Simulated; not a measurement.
The starting structures come from a database of crystals and need not be the phases stable at ambient conditions.

# Evanescent states of ZrS2 (P-3m1, CdI2 type, 3 atoms a cell, 21.8 Å³ an atom, 3 GPa at this level) along the normal of (100)

Method: r2SCAN (plane waves, PAW).

The gap is the functional's own. No spin-orbit coupling. Mid-gap values are those at the computed energy nearest the middle.

Energies count from the valence-band top; κ is the least over a 8×6 mesh across the current.

```
E (eV)  κ (1/Å)  where
------  -------  -----
0.03      0.115      Γ
0.09      0.125      Γ
0.15      0.134      Γ
0.21      0.141      Γ
0.27        [?]      Γ
0.33        [?]      Γ
0.39        [?]      Γ
0.45        [?]      Γ
0.51        [?]      Γ
0.57        [?]      Γ
0.63        [?]  off Γ
0.69        [?]  off Γ
0.75      0.135  off Γ
0.81      0.116  off Γ
0.87      0.091  off Γ
0.93      0.052  off Γ
```

Question: Some entries are withheld; supply them.

Answer: 
- 0.27, κ (1/Å): 0.148
- 0.33, κ (1/Å): 0.154
- 0.39, κ (1/Å): 0.160
- 0.45, κ (1/Å): 0.164
- 0.51, κ (1/Å): 0.169
- 0.57, κ (1/Å): 0.173
- 0.63, κ (1/Å): 0.163
- 0.69, κ (1/Å): 0.150
